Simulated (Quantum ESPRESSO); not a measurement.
**Quick settings and what they miss: Hf (P1, 4 atoms in the cell)**

Self-consistent single point.

```xyz
4
Lattice="3.1822 0.0000 0.0000 -1.5911 2.7558 0.0000 0.0000 0.0000 10.2386" Properties=species:S:1:pos:R:3 pbc="T T T"
Hf    -0.1015    -0.0972    -0.0530
Hf     0.0605     0.1117     5.1706
Hf     0.0473     1.8201     2.6024
Hf     1.5848     0.9212     7.6379
```

Method of the run: PBE, GBRV 1.5 ultrasoft (PBE) pseudopotentials (plane waves; Quantum ESPRESSO).

Base settings: ecutwfc = 40 Ry; ecutrho = 320 Ry; occupations = smearing; smearing = gauss; degauss = 0.0036749 Ry; potentials = {Hf: hf_pbe_v1.uspp.F.UPF}; K_POINTS = automatic 8 8 2 0 0 0; conv_thr = 1e-10 Ry; mixing_beta = 0.4.

Tight run (finer mesh or higher cutoff; not a proven limit): ecutwfc: 40 Ry → 56 Ry; ecutrho: 320 Ry → 448 Ry; conv_thr: 1e-10 Ry → 7.3e-11 Ry; K_POINTS: automatic 8 8 2 0 0 0 → automatic 11 11 3 0 0 0. It gave Fermi level (on the code's own zero) 14.60 eV; pressure 1.43 GPa; largest force (vector length) 0.437 eV/Å.

Quick runs, as changes from the base:
- A: the base itself
- B: ecutwfc: 40 Ry → 24 Ry; ecutrho: 320 Ry → 192 Ry; K_POINTS: automatic 8 8 2 0 0 0 → automatic 3 3 3 1 1 1
- C: ecutwfc: 40 Ry → 20 Ry; ecutrho: 320 Ry → 160 Ry; conv_thr: 1e-10 Ry → 7.3e-05 Ry; pseudopotentials: {Hf: hf_pbe_v1.uspp.F.UPF} → {Hf: hf_lda_v1.uspp.F.UPF}; K_POINTS: automatic 8 8 2 0 0 0 → automatic 4 4 4 1 1 1 [LDA (PZ)]
- D: ecutwfc: 40 Ry → 20 Ry; ecutrho: 320 Ry → 160 Ry; smearing: gauss → mp; degauss: 0.0036749 Ry → 0.019992 Ry; conv_thr: 1e-10 Ry → 7.3e-06 Ry; pseudopotentials: {Hf: hf_pbe_v1.uspp.F.UPF} → {Hf: hf_lda_v1.uspp.F.UPF}; K_POINTS: automatic 8 8 2 0 0 0 → automatic 2 2 2 0 0 0 [LDA (PZ)]
- E: ecutwfc: 40 Ry → 32 Ry; ecutrho: 320 Ry → 256 Ry; conv_thr: 1e-10 Ry → 7.3e-05 Ry; K_POINTS: automatic 8 8 2 0 0 0 → automatic 6 6 6 1 1 1

Energies are extrapolated to zero smearing width, which holds to low order in the width alone (under cold and Methfessel-Paxton smearing the free energy itself is taken).

Dashes: energy of C, D, another energy zero; pressure of C, D, E, not trusted under this conv_thr with d or f elements; time of D, under 30 s.

† marks runs with another functional, U, potentials or spin treatment: their distance from the tight run is not a convergence error alone.

The count of work is k-points × plane waves × bands × iterations; it is no time. Core times come from one kind of shared machine and are given to one figure; runs under 30 s give none.

The starting cell was generated: these elements placed on a structure prototype, without a prior relaxation; it need not be a known phase or ordering of this composition. Its atoms were displaced at random from the sites of space group no. 194.

| run | energy less tight (meV/atom) | pressure less tight (GPa) | largest miss in a force vector (eV/Å) | count of work / tight | core time / tight (rough) |
|---|---|---|---|---|---|
| A | 12.2 | -0.96 | 0.061 | 0.22 | 0.2 |
| B | 115.3 | -2.03 | 0.116 | 0.059 | 0.06 |
| C† | – | – | 0.287 | 0.065 | 0.08 |
| D† | – | – | 0.531 | 0.0050 | – |
| E | 62.8 | – | 0.086 | 0.44 | 0.5 |

Among the runs at the tight run's level, the energy misses run from 12.2 to 115.3 meV/atom.

Left out of this page: 1 run of the series outside the window shown, repeating another row's setting, or not comparable.
